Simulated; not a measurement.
O on the (0001) surface of wurtzite GaN (2x2 N adatom at H3; a constructed slab, bottom: 3 H on 4 bottom sites), one in a cell of 36 Å², started at the site 'over Ga at depth 1.1 Å'

Host crystal: wurtzite GaN, with a band gap (PBE, scalar-relativistic without spin-orbit coupling).

Level of theory: r2SCAN, at the PBE geometry and the start's symmetry (plane waves to 500 eV, PAW).

Set-up: 45 atoms, 13.4 Å thick at the start with caps and adatoms under the adsorbate (thin: gaps and levels are the slab's own); mesh 4x4x1; 0.01 eV smearing; dipole correction on; single point; on the structure that PBE left under its start's symmetry; spin-polarised, ending with about 0.1 μB a cell, a value that depends on the mesh; orders that need a larger cell were not tried, no spin-orbit, no U, no dispersion correction. The slab shows no gap over 0.04 eV on its mesh. The program's check for a lower electronic state was not made. At the end it is bonded to Ga + N. In PBE it is, or lies within 0.03 eV of, the lowest of the starts that converged; the order may differ at this level.

- energy of the end state, in which the adsorbate paired with a surface N atom, against ½ O2(g) at the same level = -1.62 eV
- change of the step from the bottom to the top vacuum level, against the clean slab = 0.50 eV
- height of the binding atom over the mean of the host atoms within 0.3 Å of the top one = 0.620 bohr
- caution = the clean host was not checked against rearrangement in a larger or rattled cell
- note = in the relaxation the adsorbate left its starting site by 0.6 Å

A negative adsorption energy means that the adsorbate is more stable on the surface than in its reference.
